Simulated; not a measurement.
**HfGe (model structure, started from the WC type, P-6m2, No. 187, 2 atoms in the cell): properties by level of theory**

```json
[
 {"level (code)": "PBE", "lattice parameter a (Å)": "3.149", "lattice parameter c (Å)": "4.476", "enthalpy of formation (eV/atom)": "-0.379"},
 {"level (code)": "PBEsol", "lattice parameter a (Å)": "3.100", "lattice parameter c (Å)": "4.437", "enthalpy of formation (eV/atom)": "-0.450"},
 {"level (code)": "PBE-D3(BJ)", "lattice parameter a (Å)": "3.106", "lattice parameter c (Å)": "4.451", "enthalpy of formation (eV/atom)": "-0.451"},
 {"level (code)": "r²SCAN", "lattice parameter a (Å)": "4.063", "lattice parameter c (Å)": "3.002", "enthalpy of formation (eV/atom)": "-0.373"}
]
```

The program's density-functional and Hartree–Fock values are scalar-relativistic unless marked +SOC, with PAW data made under PBE.

The r²SCAN relaxation ended in a different minimum of the same symmetry, with c shorter than a, while the other three levels ended with c longer than a. Its lattice parameters and enthalpy of formation therefore belong to another structure, and their differences from the other rows don't show the functional's effect alone.

The computed numbers hold no vibrational or temperature effects.

A model structure was made by putting elements into a prototype or built by hand; it is no filed structure, need not be a known phase, and can be a saddle point held by its symmetry.

The program is a quantum-chemistry and plane-wave code.
